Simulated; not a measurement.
An input for the program (PBEsol) and the part of its output that reports the quasi-harmonic study. Lengths are of the primitive cell. The run noted for some of its cells that some bands missed the eigensolver's tolerance.

Input:
```yaml
crystal:
  lattice:
    - [3.1711840998, 0.0, 0.0]
    - [-1.5855920499, 2.7463259905, 0.0]
    - [0.0, 0.0, 5.1632422832]
  atoms:
    - { symbol: Mg, position: [0.3333333333, 0.6666666667, 0.75] }
    - { symbol: Mg, position: [0.6666666667, 0.3333333333, 0.25] }
kpoints:
  mp_grid: { grid: [12, 12, 6] }
hamiltonian:
  xc: pbesol
  pseudopotentials: { kind: paw }
scf:
  occupations: { method: methfessel_paxton, width: 0.15 }
phonons:
  method: dfpt
  qmesh: [4, 4, 3]
  temperatures: { t_max: 1000, t_step: 25 }
  thermal_expansion: {}
checkpoint:
  write: run
```

```
--- Thermal expansion: 20 cells in 3 rounds, 0 GPa ---
  no lower state was reached at cell 6; its state was not examined: fill_not_monotonic
  without vibrations: a 3.19025, b 3.19025, c 5.11033 Å, V 45.0431 Å³, B 36.96 GPa
  at 0 K: a 3.19921, b 3.19921, c 5.12975 Å, V 45.4686 Å³, B 36.09 GPa
  zero-point expansion: a +0.281, b +0.281, c +0.380, V +0.945 %
      T/K        a/Å        b/Å        c/Å       V/Å³ | expansion of a, b, c, V (1e-6/K)   | that of V in the mean from 25 °C | C_P, C_V (J/mol K of the cell) | B_T, B_S (GPa)
     0.00    3.19921    3.19921    5.12975    45.4686 |    0.00    0.00    0.00    0.00 |   51.29 |     0.000     0.000 |    36.09    36.09
   100.00    3.20127    3.20127    5.13299    45.5560 |   15.46   15.46   16.84   47.76 |   67.62 |    31.578    31.355 |    35.66    35.91
   200.00    3.20754    3.20754    5.14451    45.8372 |   22.16   22.16   26.02   70.34 |   74.47 |    45.329    44.384 |    34.61    35.35
   298.15    3.21493    3.21493    5.15857    46.1747 |   24.53   24.53   29.23   78.29 |       - |    49.455    47.752 |    33.51    34.71
   375.00    3.22116    3.22116    5.17051    46.4609 |   25.78   25.78   30.85   82.40 |   80.67 |    51.244    48.920 |    32.63    34.18
   475.00    3.22970    3.22970    5.18694    46.8562 |   27.20   27.20   32.55   86.96 |   83.46 |    52.978    49.789 |    31.46    33.47
   575.00    3.23873    3.23873    5.20425    47.2757 |   28.61   28.61   34.09   91.32 |   86.13 |    54.478    50.345 |    30.28    32.76
   675.00    3.24825    3.24825    5.22241    47.7200 |   30.10   30.10   35.58   95.79 |   88.81 |    55.932    50.757 |    29.08    32.04
  stiffness (GPa) against the strains that keep the symmetry, 3 along the crystal's axis
    without vibrations: C11 + C12 88.39, C13 20.83, C33 72.91
  the static fit leaves 0.005 meV an atom of the energies and, of the stresses, 0.006 GPa of each cell's largest along a strain (root mean squares over the cells), whose Pulay part it has at -0.003 GPa
  vibrations' free energy: its fit leaves 0.0032 meV an atom at the most
  the electrons' free energy at temperature is in it; its fit leaves 0.0011 meV an atom at the most
  free energies summed between the sampled wave vectors
  estimated error of the fitted expansion in any direction: up to 3.116e-6/K, at 1000 K (an estimate, not a bound: it was exceeded on models of known expansion)
  by sums over the sampled wave vectors an expansion of the volume parts by up to 1.90e-6/K
  by a static energy of one degree less an expansion of the volume parts by up to 0.32e-6/K
  eigensolver_not_converged in the phonons of 2 cells: 10, 11
```

Warnings of the run: completed_step_reentered, occupations_restored, relax_continuation, seed_accepted, thermal_expansion_settings, resumed_after_interruption.

This is hcp magnesium, run at one k-mesh and smearing only, without a convergence test. Its c/a comes out clearly too low, by as much as the thermal changes in length, so the separate values for a and c, and how their expansions differ, are rough; the volume is less affected.

No phase change or melting is allowed for: the numbers belong to this structure as given.

The PAW data sets were generated under PBE and serve the other functionals too.

The program is a code for electronic structure.
